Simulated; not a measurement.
```yaml
crystal:
  lattice:
    - [-3.42420, 0.00003, -5.42027]
    - [3.42418, -0.00004, -5.42026]
    - [3.42425, -5.93104, 0.00000]
  atoms:
    - { symbol: Lu, position: [0.92048, 0.58714, 0.33333] }
    - { symbol: Lu, position: [0.42048, 0.08714, 0.33333] }
    - { symbol: Lu, position: [0.92048, 0.58714, 0.83333] }
    - { symbol: Lu, position: [0.42048, 0.08714, 0.83333] }
    - { symbol: Al, position: [0.83062, 0.16396, 0.16667] }
    - { symbol: Al, position: [0.33062, 0.66396, 0.16667] }
    - { symbol: Al, position: [0.83062, 0.16396, 0.66667] }
    - { symbol: Al, position: [0.33062, 0.66396, 0.66667] }
    - { symbol: N, position: [0.71128, 0.37794, 0.33333] }
    - { symbol: N, position: [0.21128, 0.87794, 0.33333] }
    - { symbol: N, position: [0.71128, 0.37794, 0.83333] }
    - { symbol: N, position: [0.21128, 0.87794, 0.83333] }
    - { symbol: N, position: [0.15762, 0.49096, 0.16667] }
    - { symbol: N, position: [0.65762, 0.99096, 0.16667] }
    - { symbol: N, position: [0.15762, 0.49096, 0.66667] }
    - { symbol: N, position: [0.65762, 0.99096, 0.66667] }
```

Values marked by level come from PBE (plane waves to 420 eV, PAW); HSE06 (plane waves to 420 eV, PAW). Geometries and values that name no level are of the first. Scalar-relativistic, without spin–orbit coupling; PBE gaps are too small against experiment. Its k-point mesh 5×5×4, Fermi–Dirac width 0.01 eV. HSE06 ran on meshes of its own (3×3×3); its edges and gaps are taken over the mesh and over extra points off it, mostly where PBE has its edges.

Question: Give the composition and order of this alloy cell, and its volume, bond lengths and gap.

Answer: A 16-atom cell of (Al,Lu)N started in the wurtzite structure, site fractions Al 0.500, Lu 0.500, short-range order 0.00 in the first shell of the mixed sites (0 is random, a negative value favours unlike neighbours), space group P3m1 at the end, an ordered arrangement that its symmetry holds.
- volume per atom = 13.76 Å³
- Lu–N bonds = 2.157 Å on average, from 2.119 to 2.268 (16)
- Al–N bonds = 2.001 Å on average, from 1.875 to 2.042 (16)
- PBE gap over the mesh and listed points off it = 2.02 eV
- HSE06 gap (3×3×3 mesh) = 3.16 eV
